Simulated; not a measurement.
Starting geometry of a relaxation of a model of amorphous In9Ga9Zn9O34H2, as a machine-learned potential (CHGNet) left it. It is a model cell: composition and starting density were chosen by hand, and all elements were melted together. Formal charges leave 6 electrons over.

```
Ga9In9Zn9H2O34
1.0
    9.20045     0.00000     0.00000
    0.00000     9.20045     0.00000
    0.00000     0.00000     9.20045
In Ga Zn O H
9 9 9 34 2
Direct
  0.69779   0.13705   0.36296
  0.23552   0.81917   0.02549
  0.72997   0.37187   0.60676
  0.60569   0.44308   0.26092
  0.01020   0.56905   0.91571
  0.00792   0.10209   0.51044
  0.76026   0.00430   0.78603
  0.71815   0.62638   0.95404
  0.08596   0.20700   0.90026
  0.28782   0.58854   0.38628
  0.31308   0.63153   0.72257
  0.99326   0.75532   0.35723
  0.41990   0.13225   0.09410
  0.89025   0.67501   0.66204
  0.61355   0.78457   0.50383
  0.35484   0.22189   0.45297
  0.92106   0.96724   0.09544
  0.59421   0.85744   0.14929
  0.11696   0.16780   0.22608
  0.44729   0.98227   0.74164
  0.43764   0.30818   0.78513
  0.11161   0.41907   0.60276
  0.12674   0.88505   0.68915
  0.94852   0.44022   0.24679
  0.71208   0.26949   0.98414
  0.27402   0.43193   0.08442
  0.32234   0.91639   0.39877
  0.74658   0.88510   0.02449
  0.00098   0.78349   0.15870
  0.30508   0.82727   0.79302
  0.44028   0.93867   0.04287
  0.92633   0.84933   0.76050
  0.81975   0.72995   0.47058
  0.99815   0.38201   0.77922
  0.80079   0.36598   0.37963
  0.77743   0.44624   0.09407
  0.86982   0.12844   0.95350
  0.59485   0.21308   0.16101
  0.91659   0.07709   0.27925
  0.36993   0.44390   0.27350
  0.10629   0.89215   0.45854
  0.15279   0.27413   0.44424
  0.31543   0.74964   0.24312
  0.41103   0.69463   0.51670
  0.39047   0.04823   0.54899
  0.08535   0.57159   0.36756
  0.32606   0.43707   0.66020
  0.61480   0.84957   0.69157
  0.07854   0.34383   0.10855
  0.31927   0.11021   0.27215
  0.11935   0.01806   0.04480
  0.31920   0.25158   0.96501
  0.54463   0.47100   0.89353
  0.79032   0.12388   0.57943
  0.12117   0.09768   0.70596
  0.57146   0.65609   0.15281
  0.60204   0.91589   0.34485
  0.25792   0.59494   0.94386
  0.10575   0.64017   0.66074
  0.54475   0.29623   0.45582
  0.57301   0.14623   0.83161
  0.41198   0.70799   0.20615
  0.46841   0.52808   0.94170
```

Computed with PBE, scalar-relativistic without spin-orbit coupling (plane waves to 420 eV, PAW). Sampling: the zone centre alone; Fermi-Dirac width 0.02 eV; no spin polarisation. The cell is held.

Neighbours within In-In 3.12 Å, In-Ga 2.90 Å, In-Zn 2.90 Å, In-O 2.90 Å, In-H 2.08 Å, Ga-Ga 2.68 Å, Ga-Zn 2.68 Å, Ga-O 2.38 Å, Ga-H 1.84 Å, Zn-Zn 2.68 Å, Zn-O 2.48 Å, Zn-H 1.84 Å, O-O 1.58 Å, O-H 1.16 Å, H-H 0.90 Å count as bonded. Two cations that share two anions don't count as bonded, nor two that share one unless they lie closer than In-In 3.04 Å, In-Ga 2.82 Å, In-Zn 2.82 Å, Ga-Ga 2.61 Å, Ga-Zn 2.61 Å, Zn-Zn 2.61 Å.

Task: What does the relaxation do?

Result: The energy falls by 42 meV/atom in 36 steps, and the largest force component goes from 0.84 to 0.021 eV/Å. The run converged. Stress components of up to 5.0 GPa stay. Mean coordination at one set of cut-offs (metal atoms count anions alone where O, N, F or Cl are present): In 5.11 to 5.44, Ga 4.11 to 4.11, Zn 4.33 to 4.33, O 3.65 to 3.74, H 1.00 to 1.00.

Task: How do the atoms move (Å, apart from the cell's own change and a common shift)?

Result: 
```tsv
atom	dx	dy	dz
In8	0.95	0.29	0.40
O61	0.60	0.86	-0.19
O53	-0.06	0.82	-0.49
Zn20	-0.68	-0.07	-0.28
Ga11	0.72	-0.04	-0.12
O55	0.24	-0.59	0.31
In5	0.34	-0.49	-0.31
H63	0.37	0.56	-0.03
Zn23	-0.34	-0.56	0.07
H62	0.36	-0.44	-0.28
Ga14	-0.52	-0.32	0.02
O59	-0.56	-0.24	0.02
O34	0.13	-0.50	-0.27
O29	-0.53	-0.13	0.17
O48	-0.37	0.41	-0.12
O32	-0.45	-0.24	-0.04
In3	0.32	-0.11	0.33
In6	0.30	-0.02	0.35
O45	-0.33	0.15	-0.20
O30	-0.13	-0.37	-0.11
Zn27	-0.25	0.21	-0.24
O58	-0.13	-0.10	0.33
O33	-0.31	-0.11	0.00
In9	0.09	-0.29	0.07
Zn25	0.25	0.10	0.16
Ga16	0.04	0.24	-0.18
Ga15	-0.11	0.26	-0.07
Zn22	0.06	0.15	-0.24
O44	0.24	-0.13	-0.06
O51	-0.06	-0.24	0.14
Zn21	0.12	0.24	0.07
Ga10	0.02	0.24	-0.14
Ga12	-0.21	-0.05	0.15
O50	-0.05	0.22	-0.15
O54	0.24	0.01	0.09
In4	0.09	0.02	0.23
O36	-0.02	0.12	0.19
O43	-0.04	0.22	0.01
O31	0.01	0.10	-0.20
O41	-0.14	-0.10	0.12
O57	-0.02	0.18	-0.11
Zn26	0.02	-0.13	0.16
O35	0.13	0.05	0.15
In7	-0.18	0.03	0.01
In1	0.14	0.05	0.09
O28	-0.13	-0.11	-0.06
Ga18	-0.16	0.03	-0.03
Zn19	-0.14	0.00	0.09
O40	0.03	0.00	0.16
O60	0.09	0.00	0.13
O56	-0.14	-0.02	-0.01
Ga17	-0.11	-0.03	0.09
O52	0.10	0.04	-0.09
Ga13	0.09	0.07	-0.04
O49	-0.04	-0.08	-0.09
O37	0.00	-0.12	0.02
In2	0.08	-0.08	-0.05
Zn24	0.07	-0.05	0.04
O38	0.08	0.05	0.01
O47	-0.04	0.04	0.02
O42	-0.06	-0.01	-0.02
O39	-0.03	-0.04	0.01
O46	0.01	0.03	0.03
```
